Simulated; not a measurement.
Pressure series in LiTaS2

The parent structure is LiTaS2 (space group P6_3/mmc, No. 194; a cell from a computed database, its experimental status unchecked).

LiTaS$_{2}$ is taken in the hexagonal space group P6₃/mmc (No. 194), Pearson symbol hP8. Conventional cell: a = 3.357 Å, b = 3.357 Å, c = 12.960 Å, α = 90.00°, β = 90.00°, γ = 120.00°. Li on 2a has 6 S at 2.553 Å (octahedral). Ta on 2b is surrounded by 6 S at 2.500 Å (trigonal prismatic). S on 4f is coordinated by 3 Ta at 2.500 Å and 3 Li at 2.553 Å (trigonal prismatic). (Neighbours: up to the widest gap in distance over summed covalent radii, below 1.35, at either atom; cation-cation and far metal-metal contacts left out.)

Cell and atoms are relaxed at each pressure.

Levels (PAW, earlier PAW set): PBE (420 eV, no spin-orbit coupling); r2SCAN (500 eV, scalar-relativistic without spin-orbit coupling).

The base cell above is that of PBE; each level relaxes its own structures.

```json
[
 {"case": "pressure −2 GPa", "volume per atom, PBE": "16.21 Å³", "volume per atom, r2SCAN": "16.05 Å³"},
 {"case": "pressure −1 GPa", "volume per atom, PBE": "16.00 Å³", "volume per atom, r2SCAN": "?"},
 {"case": "pressure 0.9 GPa", "volume per atom, PBE": "15.65 Å³", "volume per atom, r2SCAN": "15.52 Å³"},
 {"case": "pressure 2.1 GPa", "volume per atom, PBE": "15.44 Å³", "volume per atom, r2SCAN": "15.33 Å³"},
 {"case": "pressure 4.5 GPa", "volume per atom, PBE": "15.07 Å³", "volume per atom, r2SCAN": "?"},
 {"case": "pressure 9 GPa", "volume per atom, PBE": "14.48 Å³", "volume per atom, r2SCAN": "?"},
 {"case": "pressure 15 GPa", "volume per atom, PBE": "13.86 Å³", "volume per atom, r2SCAN": "13.82 Å³"},
 {"case": "pressure 22.5 GPa", "volume per atom, PBE": "13.23 Å³", "volume per atom, r2SCAN": "?"},
 {"case": "pressure 30 GPa", "volume per atom, PBE": "12.72 Å³", "volume per atom, r2SCAN": "12.73 Å³"}
]
```

**Question.** Some entries are withheld; estimate them.

**Answer.** 
- pressure −1 GPa, volume per atom, r2SCAN: 15.86 Å³
- pressure 4.5 GPa, volume per atom, r2SCAN: 14.98 Å³
- pressure 9 GPa, volume per atom, r2SCAN: 14.42 Å³
- pressure 22.5 GPa, volume per atom, r2SCAN: 13.22 Å³

The two levels differ by at most about 0.16 Å³. They put the cases in the same order.

Spin-orbit coupling, missing from the scalar runs, can matter with Ta. Load acts through the strain it causes; cell and atoms are relaxed under it. No phonon test of stability was made. Competing high-pressure phases were not computed.
